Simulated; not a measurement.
**Point defect O interstitial in beta Ga2O3**

The numbers are results of PBE, PAW (plane waves to 420 eV), not measurements. The supercell holds 120 host sites (1×3×2 repeats of a cell of 20 atoms), with a 2×2×2 shifted k-point sampling for the final energies. Site at the start: void with 2O nearest, no. 3. Charged cells carry a point-charge image correction with potential alignment at far atoms. Dielectric constants: PBE linear response of the host. Host gap at this level: 2.01 eV. Finite-size and sampling errors can reach tenths of an eV here. Levels are measured in PBE's own, too narrow, gap. Spin–orbit coupling is left out. Each state is the lowest found from its start.

Formation energies E_f are given with the Fermi level at the valence-band maximum. Chemical conditions: Ga-rich (Δμ(O) = -3.04 eV; only phases computed here count, gases as isolated molecules at 0 K); O-rich (Δμ(O) = 0.00 eV; only phases computed here count, gases as isolated molecules at 0 K). Reference phases: O: O2 molecule in a box.

In at least one state atoms left their starting sites on relaxation (a large move, or an atom on the emptied site), so the name describes the start.

The name describes the start; the neighbours listed are those of one O atom only, so an O–O bond elsewhere in the defect wouldn't show.

Charges with a result: +1, 0, −1, −2. Others weren't obtained, and one of them could lie lower, also by skipping a charge.

```
charge         moment (μB)  point group  largest move off a lattice site (Å)  neighbours of the last O atom of the defect at the end (Å)  image correction with alignment (eV)  E_f, Ga-rich (eV)  E_f, O-rich (eV)  above the lowest spin state (eV)
------  ------------------  -----------  -----------------------------------  ----------------------------------------------------------  ------------------------------------  -----------------  ----------------  --------------------------------
+1                     1.0           Cs                                 2.37                   Ga 1.87, Ga 1.96, Ga 1.99, O 2.43, O 2.63                                  0.19               4.90              1.86                              0.00
0                      0.0           Cs                                 2.38                   Ga 1.85, Ga 1.92, Ga 1.96, O 2.54, O 2.60                                  0.00               5.26              2.22                              0.00
0       not spin-polarised           Ci                                 1.58   O 1.86, Ga 1.93, Ga 1.95, Ga 1.99, O 2.56, O 2.67, O 2.71                                  0.00               5.55              2.51                              0.29
−1                     1.0           Ci                                 1.56                           Ga 1.89, Ga 1.90, Ga 1.95, O 2.17                                  0.05               7.38              4.34                              0.00
−2      not spin-polarised           C1                                 1.36  Ga 1.90, Ga 1.91, Ga 2.02, Ga 2.08, O 2.35, O 2.40, O 2.45                                  0.33               9.25              6.21                              0.00
```

Point groups are those of the whole cell at tolerances of 0.03 and 0.1 Å ("near" where only the looser one holds); none is given for unsettled states.

Starting moments that weren't kept: charge 0 began with 2 μB and ended with 0.0. Both neutral rows are thus non-magnetic, and the 0.29 eV between them comes from their different relaxed structures, not from spin.

No other site or start that was run ended lower by more than 0.1 eV.

Transition levels above the valence-band maximum: ε(+1/0) = 0.36 eV; ε(0/−1) = 2.12 eV; ε(−1/−2) = 1.87 eV. On the lower envelope of the bound states, inside the gap: (+1/0) at 0.36 eV; −1 is never the lowest charge, and the direct level (0/−2) falls at the conduction-band edge, too close to tell whether it lies inside the gap.

Flagged in the runs: a host whose relaxation on this sampling wasn't shown to rest, a strain field that reaches the edge of the cell.
